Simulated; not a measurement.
Worked sum: formation energy of TaC (rock salt, Fm-3m) from the elements

Consider the formation energy of TaC (rock salt, Fm-3m) from the elements. Reaction: C (graphite) + Ta (bcc) → TaC (rock salt). Negative: the products are lower in energy. The value is per atom of the solid.

TaC (rock salt, Fm-3m), 2 atoms in the cell. Conventional cell: a = 4.445 Å, b = 4.445 Å, c = 4.445 Å, α = 90.00°, β = 90.00°, γ = 90.00°.

Method: PAW, neutral cells at 0 K with nuclei at rest, on structures from PBE+D3(BJ). The program runs with its default PAW set. Other levels take these structures. The lattices are those relaxed with PBE+D3(BJ), so at other levels the solids can be strained, which adds to the spread. The runs are scalar-relativistic, without spin-orbit coupling.

Total energies of the cells in eV, at zero smearing width. They compare only within one column; the weights balance every element.

```
cell             atoms  weight     r2SCAN+D4          LDA
---------------  -----  ------  ------------  -----------
TaC (rock salt)      2      +4  -10197.56358  -9926.95714
C (graphite)         4      −1   -1006.96431   -971.91362
Ta (bcc)             1      −4   -9944.41510  -9682.59954
```

r2SCAN+D4: 4 × (-10197.56358) − (-1006.96431) − 4 × (-9944.41510) = -5.630 eV; dividing by 8 atoms gives -0.70 eV/atom.

LDA: 4 × (-9926.95714) − (-971.91362) − 4 × (-9682.59954) = -5.517 eV; dividing by 8 atoms gives -0.69 eV/atom.

What follows from the r2SCAN+D4 value: A formula unit of TaC has 2 atoms, so it forms with -0.7037 × 2 = -1.407 eV, or -135.8 kJ/mol at 96.485 kJ/mol per eV.
